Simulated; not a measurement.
SrTe (Fm-3m): electron mass 0.345 mₑ, hole mass 0.486 mₑ, dielectric constants ε∞ = 6.40 and ε₀ = 11.4, effective LO phonon energy 21 meV (band masses from the program with PBEsol with spin-orbit coupling, rigid bands, cell and atoms relaxed with PBEsol; dielectric constants and zone-centre modes from LDA run with an electronic-structure code on its own relaxed cell).

### Question
Estimate a shallow donor's binding energy, its radius and the Mott density in the hydrogenic model.

### Answer
E_d = 13.606 eV × m/ε₀² = 36.1 meV and a = 0.0529 nm × ε₀/m = 1.75 nm; n^(1/3) a = 0.26 gives 3.3e18 cm⁻³. The orbit spans many cells, which suits the model, but the binding energy lies well over the phonon energy, so the ions follow only in part: ε₀ screens too strongly, and the donor is probably deeper and its orbit smaller than this estimate.

### Question
Bracket the exciton binding energy.

### Answer
The reduced mass is 0.202 mₑ, which gives 21.1 meV with ε₀ and 67.0 meV with ε∞. The lower value about equals the phonon energy and the upper one lies well over it, so the ions follow only in part: the binding energy should lie between the two, and neither constant alone is a safe guide.

Isotropic masses (harmonic means over directions) and a parabolic band; the masses carry the functional's gap error.

Computed structure with no diffraction record at hand here (it may be known, metastable or hypothetical): SrTe (Fm-3m).
